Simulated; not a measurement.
**bcc W (1 1 0) on monoclinic HfO2 (0 1 0) (film strained to the substrate, started from cuts of the bulks and a machine-learned relaxation; slabs Hf12O24 and W16, both on their formulas)**

A periodic stack without vacuum, bcc W (1 1 0) on monoclinic HfO2 (0 1 0) (film strained to the substrate, started from cuts of the bulks and a machine-learned relaxation; slabs Hf12O24 and W16, both on their formulas): substrate slab Hf12O24, film W16, surface cells [[0, 1], [-1, 0]] and [[-2, 0], [-3, -2]], film strained by -3.0 and -2.1 %, outermost planes Hf/Hf and W/W as cut, which need not be the usual terminations.

The start was prepared with a machine-learned potential, and the result is one local minimum, with the in-plane cell held and forces under 0.04 eV/Å; the film can end far from its bulk form.

Levels used, each named beside its values: PBE (plane waves to 420 eV, PAW); r2SCAN (plane waves to 500 eV, PAW). Geometries and values that name no level are of the first. Scalar-relativistic, without spin–orbit coupling; the runs are not spin-polarised. Its k-point mesh 5×5×1, Fermi–Dirac width 0.05 eV.

- interface area: 27.2 Å²
- period: 26.83 Å
- heights between the nearest atoms of the two slabs at the two interfaces: 1.87 and 1.87 Å
- Hf–W contacts across the interfaces within 1.22 times the sum of covalent radii: 10, mean 3.32 Å
- O–W contacts across the interfaces within 1.22 times the sum of covalent radii: 2, mean 1.88 Å
- hole barrier (PBE): 2.20 eV
- electron barrier (PBE): 1.84 eV
- hole barrier (r2SCAN on the PBE geometry): 2.44 eV
- electron barrier (r2SCAN on the PBE geometry): 2.10 eV

```xyz
52
Lattice="5.3520 -0.0011 0.0701 0.8652 5.0858 0.1649 -2.0865 -0.4419 26.8007" Properties=species:S:1:pos:R:3 pbc="T T T"
Hf     1.9243     2.1034     1.4233
Hf     4.4773     4.1786     6.0932
Hf     1.8434     4.1684     3.9138
Hf     4.6580     2.0077     3.4147
O      1.0557     0.7945     2.6275
O      5.3629     5.2450     4.5323
O      2.7033     5.2288     5.4834
O      3.9201     1.1820     1.2901
O      0.5692     2.7550     4.9609
O      0.5820     3.3077     2.3558
O      3.1565     3.2218     2.5611
O      3.2894     2.7783     4.9857
Hf     1.8796     1.8659     6.4621
Hf     4.4114     4.0191    11.3121
Hf     1.7703     4.0697     9.1276
Hf     4.5203     1.8149     8.6465
O      0.9433     0.7804     7.9342
O      4.4816     0.0183     9.6750
O      1.7975    -0.0004    10.5201
O      3.6273     0.7991     7.0903
O      0.5200     2.6397    10.2056
O      0.4185     3.2461     7.4986
O      3.0942     3.2462     7.6406
O      3.1964     2.6387    10.1340
Hf     1.8138     1.7062    11.6805
Hf     4.3658     3.7829    16.3501
Hf     1.6333     3.8776    14.3584
Hf    -0.9044     1.7180    13.7902
O      0.9286     0.6411    13.2426
O     -0.9825     0.0069    14.9109
O      1.5058    -0.3824    16.3213
O      3.5883     0.6569    12.2899
O      0.3565     2.5794    15.3481
O      0.3700     3.1323    12.7430
O      3.0014     3.1071    12.7892
O      3.1339     2.6633    15.2130
W      3.9843    -0.3313    18.8871
W      1.2935    -0.3140    18.1908
W      3.0227     2.1735    18.9399
W      0.3646     2.1972    18.8772
W      2.1239     0.8413    21.0716
W     -0.5231     0.8429    21.0531
W      1.2291     3.4075    21.1534
W      3.8762     3.4025    21.1877
W      0.3267     2.0459    23.3887
W      2.9740     2.0407    23.4237
W     -1.4910    -0.4795    23.2885
W      1.2140    -0.4790    23.3406
W      3.8385     3.2498    25.6998
W      1.1806     3.2735    25.6374
W      2.0459     0.6759    26.2204
W     -0.6447     0.6930    25.5250
```
